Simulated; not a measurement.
A periodic cell of NaF (rock salt) whose third vector is tilted, so that it holds one planar fault; atoms relaxed along the normal.

```
CELL_PARAMETERS angstrom
      3.32419     0.00000     0.00000
      0.00000     3.32419     0.00000
      2.49315     0.00000    14.10336
ATOMIC_POSITIONS crystal
  Na 0.31480 0.00000 0.91359
  F  0.93574 0.00000 0.08569
  Na 0.43520 0.50000 0.08641
  F  0.81426 0.50000 0.91431
  Na 0.81160 0.00000 0.25120
  F  0.68730 0.00000 0.41693
  Na 0.18711 0.50000 0.41719
  F  0.31134 0.50000 0.25155
  Na 0.56289 0.00000 0.58281
  F  0.43866 0.00000 0.74845
  Na 0.93840 0.50000 0.74880
  F  0.06270 0.50000 0.58307
```

k-points: Γ-centred 8×8×2 mesh; occupations: Fermi-Dirac, 0.050 eV; spin polarisation not allowed. No spin-orbit coupling.

Q: By how much is the crystal slipped, and what fault energy does PBE give against the unslipped cell?

A: On the {100} plane the upper crystal moved by 9/12 of 1/2<110>, a shift of (2.49, 0.00) Å; the fault energy is 328 mJ/m² at the held height of the stack.
